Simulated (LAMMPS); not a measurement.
Surface tension of liquid Si over temperature.

All values are model results, not measurements: classical MD, pair style sw, file Si.sw (LAMMPS).

| T (K) | surface tension |
|---|---|
| 1690 | 0.91 ± 0.02 N/m |
| 1940 | 0.83 ± 0.03 N/m |
| 2280 | 0.76 ± 0.02 N/m |

Errors shown are sampling errors alone.
